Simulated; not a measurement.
This concerns the energy of one crystal packing of naphthalene (C10H8, reduced formula H4C5) over another. The value is E(A) − E(B), in meV per atom.

A: H4C5 (Cmce), 36 atoms in the cell; this is a structure built by hand that this text hasn't matched to a measured one, k-point mesh 6×6×3 on the run's own vectors.
```
CELL_PARAMETERS angstrom
      4.83008    -3.30285     0.00000
     -4.83008    -3.30285     0.00000
      0.00000     0.00000   -11.41908
ATOMIC_POSITIONS crystal
  C  0.14369 0.29015 0.82792
  C  0.29015 0.14369 0.82792
  C  0.25528 0.96448 0.91165
  C  0.07433 0.92567 0.00000
  C  0.03552 0.74472 0.08835
  C  0.85631 0.70985 0.17208
  C  0.70985 0.85631 0.17208
  C  0.74472 0.03552 0.08835
  C  0.92567 0.07433 0.00000
  C  0.96448 0.25528 0.91165
  H  0.17506 0.43077 0.76093
  H  0.43077 0.17506 0.76093
  H  0.36657 0.85001 0.91160
  H  0.14999 0.63343 0.08840
  H  0.82494 0.56923 0.23907
  H  0.56923 0.82494 0.23907
  H  0.63343 0.14999 0.08840
  H  0.85001 0.36657 0.91160
  C  0.79015 0.64369 0.67208
  C  0.64369 0.79015 0.67208
  C  0.46448 0.75528 0.58835
  C  0.42567 0.57433 0.50000
  C  0.24472 0.53552 0.41165
  C  0.20985 0.35631 0.32792
  C  0.35631 0.20985 0.32792
  C  0.53552 0.24472 0.41165
  C  0.57433 0.42567 0.50000
  C  0.75528 0.46448 0.58835
  H  0.93077 0.67506 0.73907
  H  0.67506 0.93077 0.73907
  H  0.35001 0.86657 0.58840
  H  0.13343 0.64999 0.41160
  H  0.06923 0.32494 0.26093
  H  0.32494 0.06923 0.26093
  H  0.64999 0.13343 0.41160
  H  0.86657 0.35001 0.58840
```

B: H4C5 (P2₁/c), 36 atoms in the cell, k-point mesh 6×5×5 on the run's own vectors.
```xyz
36
Lattice="0.0000 -5.9014 0.0000 -7.8666 0.0000 0.0117 3.3529 0.0000 -7.3313" Properties=species:S:1:pos:R:3 pbc="T T T"
C     -1.1219    -4.7652    -1.9667
C     -1.7751    -0.1090    -1.8014
C     -1.3891    -0.9709    -0.7970
C      3.0232    -0.6313    -7.2484
C     -4.4194    -1.4991    -6.1979
C     -3.3917    -1.1362    -5.3529
C     -2.7386    -5.7924    -5.5183
C     -3.1246    -4.9305    -6.5227
C     -7.5368    -5.2701    -0.0713
C     -0.0943    -4.4023    -1.1218
H     -1.4285    -4.0909    -2.7671
H     -2.5876    -0.3908    -2.4710
H     -1.8859    -1.9318    -0.6662
H     -4.9235    -2.4567    -6.0738
H     -3.0851    -1.8105    -4.5525
H     -1.9260    -5.5106    -4.8486
H     -2.6277    -3.9696    -6.6534
H      0.4099    -3.4447    -1.2459
C     -5.0682    -1.8145    -1.6872
C     -4.4150    -3.0597    -1.8526
C     -4.8010    -3.9216    -2.8570
C     -5.8603    -3.5820    -3.7369
C      1.5822    -4.4498    -4.7874
C      0.5546    -4.0869    -5.6324
C     -0.0986    -2.8417    -5.4670
C      0.2874    -1.9798    -4.4626
C      1.3467    -2.3194    -3.5827
C     -6.0958    -1.4516    -2.5322
H     -4.7616    -1.1402    -0.8869
H     -3.6025    -3.3415    -1.1830
H     -4.3042    -4.8825    -2.9878
H      2.0863    -5.4073    -4.9115
H      0.2479    -4.7612    -6.4328
H     -0.9111    -2.5599    -6.1367
H     -0.2095    -1.0189    -4.3319
H     -6.6000    -0.4940    -2.4081
```

Plane-wave PAW calculations with the program, its default PAW set, cutoff 420 eV, 500 eV for r2SCAN. The structures are at rest with PBE+D3(BJ); other levels are single points on them. HSE06 runs on coarser k-point meshes, mended by the PBE difference between the two meshes. Neutral cells; Fermi-Dirac smearing of at most 0.05 eV in the solids, energies taken to zero width. The lattices are those relaxed with PBE+D3(BJ), so at other levels the solids can be strained, which adds to the spread. Larger cells are relaxed from a start prepared with the learned potential CHGNet, on a coarser mesh till forces fall under 0.03 eV/Å, which some starts already meet. A dispersion term (D3(BJ), or D4 for r2SCAN) was computed beside these levels and is taken off wherever the name lacks it. Static lattices, no vibrational contributions. Cells are local rest points, mostly with their start's symmetry.

Levels: PBE, PBE+D3(BJ), r2SCAN, r2SCAN+D4, HSE06, HSE06+D3(BJ).

Task: Which lies lower at each level?

Result: too close to call: PBE (-1), r2SCAN (4), HSE06 (0); H4C5 (P2₁/c) (B): PBE+D3(BJ) (5), r2SCAN+D4 (7), HSE06+D3(BJ) (6) (values in meV/atom; within 4 meV/atom of zero counts as too close to call). The levels shown span 8 meV/atom, from PBE (-1) to r2SCAN+D4 (7).
